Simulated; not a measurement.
Consider a 16-atom cell of (Al,Mg,Si)N started in the wurtzite structure, site fractions Al 0.750, Mg 0.125, Si 0.125, short-range order -0.18 in the first shell of the mixed sites (0 is random, a negative value favours unlike neighbours), space group Cm at the end. Its start:

```
CELL_PARAMETERS angstrom
     -3.13641     0.00308    -5.02669
      3.13641     0.00308    -5.02669
      3.13641    -5.43706     0.00332
ATOMIC_POSITIONS crystal
  Al 0.93002 0.57845 0.33526
  Al 0.41371 0.09476 0.33526
  Mg 0.91531 0.57842 0.83689
  Al 0.41685 0.09186 0.82500
  Si 0.82853 0.16326 0.16527
  Al 0.33303 0.66919 0.16384
  Al 0.83192 0.15975 0.66857
  Al 0.32832 0.66335 0.66857
  N  0.73523 0.38286 0.32324
  N  0.20610 0.91198 0.32324
  N  0.71880 0.36548 0.85332
  N  0.22924 0.89545 0.83379
  N  0.16012 0.47721 0.18291
  N  0.65233 0.98104 0.17129
  N  0.15045 0.47326 0.65678
  N  0.63004 0.99367 0.65678
```

Values marked by level come from PBE (plane waves to 420 eV, PAW); HSE06 (plane waves to 420 eV, PAW). Geometries and values that name no level are of the first. Spin–orbit coupling is left out; PBE gaps are too small against experiment. Its k-point mesh 5×5×4, Fermi–Dirac width 0.01 eV. HSE06 ran on meshes of its own (3×3×3); its edges and gaps are taken over the mesh and over extra points off it, mostly where PBE has its edges.

Question: Predict the alloy's volume, bond lengths and gap.

Answer: 
| Quantity | Result |
|---|---|
| volume per atom | 10.72 Å³ |
| Al–N bonds | 1.912 Å on average, from 1.840 to 1.991 (24) |
| Mg–N bonds | 2.012 Å on average, from 1.993 to 2.067 (4) |
| N–Si bonds | 1.805 Å on average, from 1.763 to 1.823 (4) |
| PBE gap over the mesh and listed points off it | 3.36 eV |
| HSE06 gap (3×3×3 mesh) | 4.73 eV |
